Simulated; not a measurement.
Levels about the gap of amorphous zirconia (Zr36O72) (108 atoms in a cell of 1396 Å³, 5.28 g/cm³; zone centre alone, so wide bands show as single levels with stretches between that a denser mesh fills), at the geometry that PBE relaxed, where it gives 0.1 GPa on a denser mesh. The participation number counts the atoms over which a state spreads; weights are charges in smoothed Voronoi cells. The levels come from a single point, so bond lengths are those of that geometry. Method of the levels: PBE, scalar-relativistic without spin-orbit coupling. Sampling: the zone centre alone; Fermi-Dirac width 0.02 eV; no spin polarisation. At PBE the levels at the filled edge of the gap are localised (band-tail or defect states), and the nearest spread-out levels lie 3.6 eV apart at the zone centre.

It comes from a melt-quench run on a machine-learned potential (CHGNet), relaxed afterwards by DFT. O atoms were pushed apart under 1.9 Å during the dynamics, to hinder bonds among them. The hot cell started wider than the set density and was brought back towards it in steps. It is the lowest in DFT energy of 4 quenches. It is a model cell: composition and starting density were chosen by hand, and all elements were melted together. No dispersion term was used. A short ab initio anneal came between quench and relaxation. Its density started from a set value of 5.32 and ended at 5.28 g/cm³. The simulated quench (nominally 240 K/ps over its main leg) is rapid and tends to freeze in more defects than a deposited or slowly cooled glass has. Values belong to this one cell and scatter from quench to quench. The volume was free in the relaxation, at fixed shape. Stress components on the final sampling reach 0.8 GPa.

```csv
"E - E(highest filled), eV",filling,participation number,largest on,weight O,weight Zr
-0.45,filled,33.4,"O, 3 neighbours",0.95,0.05
-0.39,filled,23.5,"O, 3 neighbours",0.95,0.05
-0.37,filled,26.2,"O, 4 neighbours",0.94,0.06
-0.34,filled,23.8,"O, 3 neighbours",0.95,0.05
-0.24,filled,9.6,"O, 3 neighbours",0.94,0.06
-0.16,filled,11.5,"O, 4 neighbours",0.94,0.06
0.00,filled,7.4,"O, 4 neighbours",0.94,0.06
3.29,empty,19.6,"Zr, 6 neighbours",0.35,0.65
3.44,empty,31.8,"Zr, 6 neighbours",0.36,0.64
3.57,empty,31.3,"Zr, 6 neighbours",0.33,0.67
3.58,empty,28.8,"Zr, 7 neighbours",0.34,0.66
3.66,empty,40.0,"Zr, 7 neighbours",0.34,0.66
3.67,empty,38.0,"Zr, 8 neighbours",0.34,0.66
3.76,empty,35.4,"Zr, 7 neighbours",0.36,0.64
```

Most localised among these is the filled level at +0.00 eV, on a O atom, which has 4 neighbours (Zr 2.00 Å, Zr 2.09 Å, Zr 2.21 Å, Zr 2.85 Å).
